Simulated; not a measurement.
The reference is Mg2Si (space group Fm-3m, No. 225; a = 6.325 Å). Axes: x, y, z lie along the cube axes.

Modification: biaxial strain −0.74 %, plane normal [111], relaxed out of plane (Cartesian); in-plane vectors clamped, the third vector and the atoms free.

Levels (PAW, earlier PAW set): PBEsol (420 eV, spin-orbit coupling left out); r2SCAN (500 eV, no spin-orbit coupling); HSE06 (420 eV, no spin-orbit coupling); PBEsol+SOC (420 eV, with spin-orbit coupling); HSE06+SOC (420 eV, noncollinear with spin-orbit coupling).

One geometry, relaxed with PBEsol, under each level:

The valence-band top lists the three highest levels at Γ (Kramers pairs under SOC), from the VBM.

```csv
level,band gap,lowest conduction level above the VBM at special points,valence-band top at Γ,pressure
PBEsol,0.08 eV,F 0.08 eV; S₂ 0.60 eV; S₀ 0.60 eV; L 1.28 eV,"0.00, 0.00, -0.06 eV",6.6 kbar
r2SCAN,0.40 eV,F 0.40 eV; S₂ 0.96 eV; S₀ 0.96 eV; L 1.78 eV,–,11.2 kbar
HSE06,___,___,–,–
PBEsol+SOC,0.07 eV,F 0.07 eV; S₂ 0.59 eV; S₀ 0.59 eV; L 1.27 eV,"0.00, -0.02, -0.08 eV",6.6 kbar
HSE06+SOC,___,___,___,–
```

Task: Give the withheld HSE06 and HSE06+SOC results.

Result: 
- HSE06, band gap: 0.52 eV
- HSE06, lowest conduction level above the VBM at special points: F 0.52 eV; S₂ 1.09 eV; S₀ 1.09 eV; Γ 2.60 eV
- HSE06+SOC, band gap: 0.50 eV
- HSE06+SOC, lowest conduction level above the VBM at special points: F 0.50 eV; S₂ 1.08 eV; S₀ 1.08 eV; Γ 2.59 eV
- HSE06+SOC, valence-band top at Γ: 0.00, -0.02, -0.08 eV

Single points use the geometry relaxed with PBEsol. Their cutoffs differ, which shifts pressures a little. HSE06 was sampled on its mesh, a few special points and the semilocal edge points, so its gap is an upper bound. Differences between runs with and without spin-orbit coupling are approximate. Whether these cells are dynamically stable was not tested. The zero or small gap of Mg2Si can change with the level of theory. k-point labels follow each cell's own Brillouin zone.
